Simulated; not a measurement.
CoTe2: pressure series

Consider CoTe2 (space group Pnnm, No. 58; non-magnetic).

```
CELL_PARAMETERS angstrom
      5.25865     0.00000     0.00000
      0.00000     6.19180     0.00000
      0.00000     0.00000     3.86195
ATOMIC_POSITIONS crystal
  Co 0.00000 0.00000 0.00000
  Co 0.50000 0.50000 0.50000
  Te 0.22941 0.36041 0.00000
  Te 0.77059 0.63959 0.00000
  Te 0.72941 0.13959 0.50000
  Te 0.27059 0.86041 0.50000
```

Cell and atoms are relaxed at each pressure.

Method: PBEsol, scalar-relativistic without spin-orbit coupling.

| P (GPa) | V (Å³/atom) |
|---|---|
| 0.29 | 20.899 |
| 0.69 | 20.818 |
| 1.50 | 20.660 |
| 3.00 | 20.385 |
| 5.00 | 20.047 |
| 7.50 | 19.664 |
| 10.00 | 19.317 |

Task: Fit a third-order Birch–Murnaghan equation of state.

Result: Least squares on P(V) = (3B₀/2)[(V₀/V)^(7/3) − (V₀/V)^(5/3)]·[1 + (3/4)(B₀′ − 4)((V₀/V)^(2/3) − 1)] gives V₀ = 20.96 Å³/atom, B₀ = 101 GPa and B₀′ = 4.7.

Load acts through the strain it causes; cell and atoms are relaxed under it. Stability against distortions was not tested. Competing high-pressure phases were not computed. Seeded moments were not kept for the base. The final runs are not spin-polarised.
